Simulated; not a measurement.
Starting structure for the (11-20) surface of MoP in its 1x1 cell (cut with top plane Mo + P, bottom plane Mo + P), outermost plane spacing 1.62 Å in the ideal cut.

```
CELL_PARAMETERS angstrom
      3.19287     0.00000     0.00000
      0.00000     5.61578     0.00000
      0.00000     0.00000    26.00000
ATOMIC_POSITIONS crystal
  Mo 0.00000 0.50000 0.31295
  P  0.50000 0.83333 0.31295
  Mo 0.00000 0.00000 0.37530
  P  0.50000 0.33333 0.37530
  Mo 0.00000 0.50000 0.43765
  P  0.50000 0.83333 0.43765
  Mo 0.00000 0.00000 0.50000
  P  0.50000 0.33333 0.50000
  Mo 0.00000 0.50000 0.56235
  P  0.50000 0.83333 0.56235
  Mo 0.00000 0.00000 0.62470
  P  0.50000 0.33333 0.62470
  Mo 0.00000 0.50000 0.68705
  P  0.50000 0.83333 0.68705
```

Computed with PBE (plane waves to 420 eV, PAW).

Model: 14-atom slab, Mo7P7, 9.7 Å thick at the start (thin: gaps and levels are the slab's own), 12x7x1 mesh, Fermi-Dirac 0.1 eV, dipole correction, all atoms relaxed; start symmetry kept, larger cells not searched; no spin, no spin-orbit, no U.

Problem. Which atoms move most when this structure relaxes, how far, and what energy is gained?

Solution. the energy falls by 0.58 eV. Moves over a fifth of the largest (Å, atoms counted from 1):

```tsv
atom	Δx	Δy	Δz
Mo1	0.00	0.14	0.25
Mo13	0.00	0.14	-0.25
P2	0.00	0.07	-0.13
P14	0.00	0.07	0.13
Mo3	0.00	-0.06	0.01
P4	0.00	-0.06	-0.02
Mo11	0.00	-0.06	-0.01
P12	0.00	-0.06	0.02
```

Path of the relaxation:

```tsv
step	E − E_final (eV)	largest force component (eV/Å)
1	0.577	1.765
2	0.057	0.272
3	0.017	0.155
4	0.001	0.053
5	0.000	0.028
7	0.000	0.003
```
